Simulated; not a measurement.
Base system: CsPbCl3 in the cubic perovskite structure (space group Pm-3m, No. 221; a = 5.6188 Å). Axes: x, y, z lie along the cube axes.

Level of theory: plane-wave PAW DFT at the PBEsol level (unnamed code 420 eV), without spin-orbit coupling.

Modification: every lattice vector is shortened by 0.60 %, atoms relaxed at fixed cell.

Problem. Predict the stress tensor and what it implies for the stiffness.

Solution. Stress of the strained cell less that of the base (GPa, compression positive):
```
   0.47    0.00    0.00
   0.00    0.47    0.00
   0.00    0.00    0.47
```

Then B = −ΔP/(ΔV/V₀) with ΔV/V₀ = -0.0179 gives secant stiffness values (nonlinear terms included at this strain): B ≈ 26 GPa.

Whether these cells are dynamically stable was not tested. Many cubic perovskites are stable only at high temperature; tilts and polar distortions were not tested. This is not the structure that CsPbCl3 has at room temperature and ambient pressure.
